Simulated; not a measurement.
# How far to go with the k-point mesh: KZnF₃ (P4mm, 5 atoms in the cell)

```xyz
5
Lattice="4.0621 0.0000 0.0000 0.0000 4.0621 0.0000 0.0000 0.0000 4.0621" Properties=species:S:1:pos:R:3 pbc="T T T"
K      0.0000     0.0000     0.0500
Zn     2.0311     2.0311     2.0311
F      2.0311     0.0000     2.0311
F      0.0000     2.0311     2.0311
F      2.0311     2.0311     0.0000
```

Computed with PBE (plane waves, PAW).

Base settings: basis.ecutwfc = 420 eV; kpoints.mp_grid.grid = 6 6 6; hamiltonian.xc = pbe; hamiltonian.pseudopotentials = {kind: paw} (the program's default PAW files); scf.occupations.method = fermi_dirac; scf.occupations.width = 0.01 eV.

The second cell is the first with its lattice scaled by 0.98.

Only quantities that move along the ladder and can be compared are tabulated.

The count of work is k-points × plane waves × bands × iterations; it is no time. 

The starting cell has typed, rounded lattice constants, without a prior relaxation at this level. Its lattice was rescaled by up to half a per cent. One atom was moved a little off its site on purpose. In the base run, with a pressure of about 4 GPa the cell is away from its equilibrium volume at this level.

```csv
kpoints.mp_grid.grid,energy of the compressed cell less the first (meV/atom),gap on the mesh (eV),count of work / last
2 2 2,32.95,3.842,0.011
3 3 3,32.71,4.364,0.011
4 4 4,32.61,3.839,0.033
5 5 5,32.50,4.047,0.033
6 6 6,32.67,3.839,0.073
7 7 7,32.65,3.949,0.073
8 8 8,32.67,3.839,0.14
9 9 9,32.69,3.907,0.14
10 10 10,32.64,3.839,0.23
11 11 11,32.64,3.886,0.23
12 12 12,32.68,3.839,0.36
13 13 13,32.64,3.873,0.36
14 14 14,32.68,3.839,0.52
16 16 16,32.67,3.839,0.74
18 18 18,32.66,3.839,1.0
```

Coarsest kpoints.mp_grid.grid that holds the energy of the compressed cell less the first within 0.2 meV/atom of the last step, with all finer ones: 3 3 3, at 0.011 of the last step's count of work; the step before is off by 0.30 meV/atom.

The gap on the mesh jumps up and down from mesh to mesh; it is no smooth measure of convergence.

Keys are those of the program.
